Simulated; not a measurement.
## Foreign atoms on the Ru site of Ru (hcp): r2SCAN energies against size misfit

Each row is the r2SCAN formation energy in eV of one foreign atom X on a Ru site (X_Ru), against the perfect crystal and the reservoirs in brackets. Δr is the covalent radius of X less that of Ru (Cordero and co-workers, 2008), a crude measure of size in ionic or metallic hosts. An elastic picture makes the cost grow as Δr²; charge, bonding and the reservoirs' own cohesion aren't in it, and the scatter shows how much they weigh.

Plane-wave PAW calculations with the program, its default PAW set, cutoff 500 eV. The structures are at rest with PBE, within the held lattices; other levels are single points on them. Neutral cells; Fermi-Dirac smearing of at most 0.10 eV in the solids, energies taken to zero width. The lattices are those relaxed with PBE, so at other levels the solids can be strained. A dispersion term (D3(BJ), or D4 for r2SCAN) was computed beside these levels and is taken off wherever the name lacks it. The PAW files were made for PBE and serve at the other functionals too. Space groups of crystals are read within 0.01 Å. Static lattices, no vibrational contributions. Spin-orbit coupling is left out. No correction for cell size. Mesh and cell size may move defect energies by 0.1 eV or more.
- A cell is symmetric and got no random move, so less symmetric positions weren't tried (all rows).
- A relaxation starts from a structure prepared with the learned potential CHGNet (all rows).
- A relaxation runs on a coarser mesh than the energies (all rows).

| system | Δr (Å) | Δr² (Å²) | r2SCAN |
|---|---|---|---|
| 1. Zr_Ru (64 sites; Zr (hcp)) | 0.29 | 0.084 | [?] |
| 2. Si_Ru (64 sites; Si (diamond)) | -0.35 | 0.122 | -0.34 |
| 3. Re_Ru (64 sites; Re (hcp)) | 0.05 | 0.003 | -0.35 |
| 4. Pd_Ru (64 sites; Pd (fcc)) | -0.07 | 0.005 | 0.64 |
| 5. Os_Ru (64 sites; Os (hcp)) | -0.02 | 0.000 | -0.05 |
| 6. Al_Ru (64 sites; Al (fcc)) | -0.25 | 0.062 | -0.67 |
| 7. Ir_Ru (64 sites; Ir (fcc)) | -0.05 | 0.003 | -0.26 |
| 8. W_Ru (64 sites; W (bcc)) | 0.16 | 0.026 | -0.32 |

Question: Fit a straight line of the r2SCAN energy against Δr² to the complete rows and predict the withheld entry.

Answer: With x = Δr² and y = the r2SCAN energy, the seven complete rows give Σx = 0.221, Σy = -1.35, Σx² = 0.019447, Σxy = -0.08997. The slope is b = (nΣxy − ΣxΣy)/(nΣx² − (Σx)²) = -3.797 and the intercept a = (Σy − bΣx)/n = -0.073 eV. The fitted rows themselves scatter about the line by 0.34 eV (root mean square; median size 0.20), most for row 4 (0.73). For row 1, x = 0.084 gives y = -0.073 + (-3.797) × (0.084) = -0.39 eV. The run itself gives -0.63 eV, so the line misses by 0.24 eV. The slope isn't positive, so size misfit doesn't order these rows.
